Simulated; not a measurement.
**GaSe: strain tensor (xx, yy, zz, yz, xz, xy) = (+0.13, −0.53, +1.29, +0.43, +1.99, −0.23) %**

Base system: GaSe (space group R3m, No. 160; a cell from a computed database, its experimental status unchecked; layered, stacked along the Cartesian z axis).

```
CELL_PARAMETERS angstrom
      1.88599     1.08888     7.93155
     -1.88599     1.08888     7.93155
      0.00000    -2.17775     7.93155
ATOMIC_POSITIONS crystal
  Ga 0.05153 0.05153 0.05153
  Ga 0.94884 0.94884 0.94884
  Se 0.76761 0.76761 0.76761
  Se 0.56600 0.56600 0.56600
```

Cartesian axes are those of the cell as printed.

Modification: strain tensor (xx, yy, zz, yz, xz, xy) = (+0.13, −0.53, +1.29, +0.43, +1.99, −0.23) %, atoms relaxed at fixed cell.

Method: PBE-D3(BJ), PAW, cutoff 420 eV, without spin-orbit coupling, earlier PAW set. k-mesh 10×10×10 (Γ-centred); smearing 0.05 eV (Fermi–Dirac).

- Volume per atom: 24.64 Å³ (base 24.43 Å³)
- Energy relative to the base (free energy F): +1.4 meV/atom
- Pressure (mean of the normal stresses, compression positive): 0.01 GPa (base 0.00 GPa)
- Band gap: 0.92 eV (base 0.81 eV)
- Gap character: direct at X
- Electron mass: 0.10 mₑ along k, 0.12 mₑ across (at T) (base 0.092 mₑ along k, 0.12 mₑ across (at T))
- Valley order (the lowest conduction-band minima on the path, energy above the VBM, named in the base's zone): T (1/2, 1/2, 1/2) 0.92 eV; F (0, 1/2, 1/2) 1.08 eV; F (1/2, 1/2, 0) 1.09 eV; F (1/2, 0, 1/2) 1.18 eV; L (0, 0, 1/2) 1.18 eV (base T (1/2, 1/2, 1/2) 0.81 eV; F (1/2, 0, 1/2) 1.02 eV; L (0, 0, 1/2) 1.12 eV)
- Largest internal atomic displacement: 0.092 Å
- Stress (xx, yy, zz, yz, xz, xy; compression positive): (-0.12, 0.40, -0.25, 0.00, -0.26, 0.05) GPa

Final structure:

```yaml
crystal:
  lattice:
    - [2.04383, 1.11257, 8.07603]
    - [-1.73305, 1.12106, 8.00097]
    - [0.16274, -2.13250, 8.02461]
  atoms:
    - { symbol: Ga, position: [0.03862, 0.06071, 0.05353] }
    - { symbol: Ga, position: [0.96142, 0.94132, 0.94548] }
    - { symbol: Se, position: [0.74125, 0.78504, 0.77369] }
    - { symbol: Se, position: [0.59270, 0.54692, 0.56129] }
```

Masses are band curvatures over ±0.01 Å⁻¹ around the edge. Along k means along the line from Γ to the band edge. No phonon test of stability was made. Labels are those of the standard path for the cell's own space group.
